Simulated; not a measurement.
Gap of an H-capped Si nanowire along [100], 9 atoms a period besides the caps at several levels, all on one geometry.

Levels: PBE (plane waves to 420 eV, PAW); r2SCAN (plane waves to 500 eV, PAW); HSE06. Unmarked values and the geometry are of the first. Mesh 1×1×6. No spin polarisation. Periodic along z alone, with about 11 Å of vacuum beside it. An idealised model, cut from the bulk lattice. Symmetry and one short period hold its shape; lower forms weren't sought. HSE06 ran on a 1×1×4 mesh and at PBE's edge points.

| level | gap (eV) |
|---|---|
| PBE | 3.94 |
| r2SCAN | 4.31 |
| HSE06 | ? |

Q: What belongs in the gaps?

A: 
- HSE06, gap (eV): 4.85
